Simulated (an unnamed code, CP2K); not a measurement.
An unnamed-code input for a self-consistent single point of Ta₂InC (P6_3/mmc, 8 atoms in the cell) (DFT, LDA (PW92), plane waves, PAW files made with PBE):

Unnamed-code input:
```yaml
# Ta2InC
crystal:
  lattice:
    - [3.167510, 0.000000, 0.000000]
    - [-1.583755, 2.743144, 0.000000]
    - [0.000000, 0.000000, 14.533480]
  atoms:
    - { symbol: Ta, position: [0.666667, 0.333333, 0.582970] }
    - { symbol: Ta, position: [0.333333, 0.666667, 0.417030] }
    - { symbol: Ta, position: [0.333333, 0.666667, 0.082970] }
    - { symbol: Ta, position: [0.666667, 0.333333, 0.917030] }
    - { symbol: In, position: [0.666667, 0.333333, 0.250000] }
    - { symbol: In, position: [0.333333, 0.666667, 0.750000] }
    - { symbol: C, position: [0.000000, 0.000000, 0.500000] }
    - { symbol: C, position: [0.000000, 0.000000, 0.000000] }
basis:
  ecutwfc: 420.0 eV
kpoints:
  mp_grid: { grid: [7, 7, 2] }
hamiltonian:
  xc: lda
  pseudopotentials: { paw: { folder: ./paw }, kind: paw }
scf:
  occupations: { method: gaussian, width: 0.1 eV }
output:
  forces: true
  eigenvalues: true
  stress: true
```

Give the CP2K input for the same structure, mesh, smearing and functional.

One input that does it (others would too):

```
&GLOBAL
  PROJECT run
  RUN_TYPE ENERGY_FORCE
  PRINT_LEVEL MEDIUM
&END GLOBAL
&FORCE_EVAL
  METHOD Quickstep
  STRESS_TENSOR ANALYTICAL
  &DFT
    BASIS_SET_FILE_NAME BASIS_MOLOPT
    POTENTIAL_FILE_NAME GTH_POTENTIALS
    &QS
      METHOD GPW
      EPS_DEFAULT 1E-10
    &END QS
    &MGRID
      CUTOFF 500
      REL_CUTOFF 40
      NGRIDS 5
    &END MGRID
    &SCF
      SCF_GUESS ATOMIC
      EPS_SCF 1E-7
      MAX_SCF 100
      ADDED_MOS 14
      &DIAGONALIZATION
        ALGORITHM STANDARD
      &END DIAGONALIZATION
      &MIXING
        METHOD BROYDEN_MIXING
        ALPHA 0.2
        NBUFFER 12
        BETA 1.5
      &END MIXING
      &SMEAR ON
        METHOD GAUSSIAN
        SIGMA [eV] 0.1
      &END SMEAR
    &END SCF
    &KPOINTS
      SCHEME MONKHORST-PACK 7 7 2
      GAMMA_CENTERED T
    &END KPOINTS
    &XC
      &XC_FUNCTIONAL PADE
      &END XC_FUNCTIONAL
    &END XC
    &PRINT
      &MO
        EIGENVALUES T
        OCCUPATION_NUMBERS T
        NDIGITS 8
        FILENAME mo
        &EACH
          QS_SCF 0
        &END EACH
        ADD_LAST NUMERIC
      &END MO
      &MULLIKEN ON
      &END MULLIKEN
    &END PRINT
  &END DFT
  &SUBSYS
    &CELL
      ABC 3.16751000 3.16750989 14.53348000
      ALPHA_BETA_GAMMA 90.00000000 90.00000000 120.00000115
      PERIODIC XYZ
    &END CELL
    &COORD
      SCALED
      Ta       0.66666700     0.33333300     0.58297000
      Ta       0.33333300     0.66666700     0.41703000
      Ta       0.33333300     0.66666700     0.08297000
      Ta       0.66666700     0.33333300     0.91703000
      In       0.66666700     0.33333300     0.25000000
      In       0.33333300     0.66666700     0.75000000
      C        0.00000000     0.00000000     0.50000000
      C        0.00000000     0.00000000     0.00000000
    &END COORD
    &KIND Ta
      BASIS_SET DZVP-MOLOPT-SR-GTH-q13
      POTENTIAL GTH-PADE-q13
    &END KIND
    &KIND In
      BASIS_SET DZVP-MOLOPT-SR-GTH-q13
      POTENTIAL GTH-PADE-q13
    &END KIND
    &KIND C
      BASIS_SET DZVP-MOLOPT-SR-GTH-q4
      POTENTIAL GTH-PADE-q4
    &END KIND
  &END SUBSYS
  &PRINT
    &FORCES ON
    &END FORCES
    &STRESS_TENSOR ON
    &END STRESS_TENSOR
  &END PRINT
&END FORCE_EVAL
```

Basis settings and potentials, where a program has them, do not carry over. This input uses DFT LDA (Pade form), GPW, DZVP-MOLOPT-SR-GTH basis, GTH-PADE potentials (GTH_POTENTIALS). LDA parametrisations can differ slightly between programs.

The starting cell comes from a database of computed structures (which also holds hypothetical and non-ambient phases and stackings), without a prior relaxation at this level.
